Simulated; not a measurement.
# A computed series for Pd: response to strain

Start from Pd in the fcc (Cu type) structure (space group Fm-3m, No. 225; relaxed with 0.1 eV smearing).

```
CELL_PARAMETERS angstrom
      0.00000     1.93885     1.93885
      1.93885     0.00000     1.93885
      1.93885     1.93885     0.00000
ATOMIC_POSITIONS crystal
  Pd 0.00000 0.00000 0.00000
```

Cartesian axes are those of the cell as printed.

Strains are applied to the cell and any free atomic positions relax.

Computed with an electronic-structure code, PBEsol, PAW, cutoff 420 eV, no spin-orbit coupling.

Candidates:
(a) tensor shear ε_xy = +0.57 %
(b) tensor shear ε_xy = +1.43 %
(c) tensor shear ε_xy = +2.00 %
(d) tensor shear ε_xy = +1.71 %

Notes on the quantities. energy relative to the base: free energy F.

Problem. Order them by energy relative to the base, lowest first.

Solution. (a) tensor shear ε_xy = +0.57 % (+0.5 meV/atom), (b) tensor shear ε_xy = +1.43 % (+3.2 meV/atom), (d) tensor shear ε_xy = +1.71 % (+4.7 meV/atom), (c) tensor shear ε_xy = +2.00 % (+6.4 meV/atom)

Whether these cells are dynamically stable was not tested. The final runs are not spin-polarised.
